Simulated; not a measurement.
Start of a relaxation of Y-slab on PtSe2 (a run towards one local minimum of the spacing) (PtSe2 octahedral (1T); facing Y atop Se, held by symmetry; layers strained to one cell):

```yaml
crystal:
  lattice:
    - [3.70673, 0.00000, 0.00000]
    - [-1.85337, 3.21013, 0.00000]
    - [0.00000, 0.00000, 31.95000]
  atoms:
    - { symbol: Se, position: [0.66667, 0.33333, 0.28169] }
    - { symbol: Pt, position: [0.00000, 0.00000, 0.32269] }
    - { symbol: Se, position: [0.33333, 0.66667, 0.36369] }
    - { symbol: Y, position: [0.33333, 0.66667, 0.45446] }
    - { symbol: Y, position: [0.66667, 0.33333, 0.54241] }
    - { symbol: Y, position: [0.33333, 0.66667, 0.63036] }
    - { symbol: Y, position: [0.66667, 0.33333, 0.71831] }
```

Calculation: PBE+D3(BJ) (plane waves to 420 eV, PAW). No spin–orbit coupling. Its k-point mesh 15×15×1, Fermi–Dirac width 0.05 eV. A dipole correction is on.

Held fixed: the whole cell; x and y of atoms 6, 7 are held; free forces relaxed under 0.012 eV/Å.

What does it relax into, and how much energy is released?

The energy falls by 0.034 eV, and the end has space group P3m1, which the start had and the run cannot lower; the largest move of an atom within the cell is 0.144 Å (Y7).

```yaml
crystal:
  lattice:
    - [3.70673, 0.00000, 0.00000]
    - [-1.85337, 3.21013, 0.00000]
    - [0.00000, 0.00000, 31.95000]
  atoms:
    - { symbol: Se, position: [0.66667, 0.33333, 0.28276] }
    - { symbol: Pt, position: [0.00000, 0.00000, 0.32467] }
    - { symbol: Se, position: [0.33333, 0.66667, 0.36680] }
    - { symbol: Y, position: [0.33333, 0.66667, 0.45506] }
    - { symbol: Y, position: [0.66667, 0.33333, 0.54168] }
    - { symbol: Y, position: [0.33333, 0.66667, 0.62885] }
    - { symbol: Y, position: [0.66667, 0.33333, 0.71379] }
```
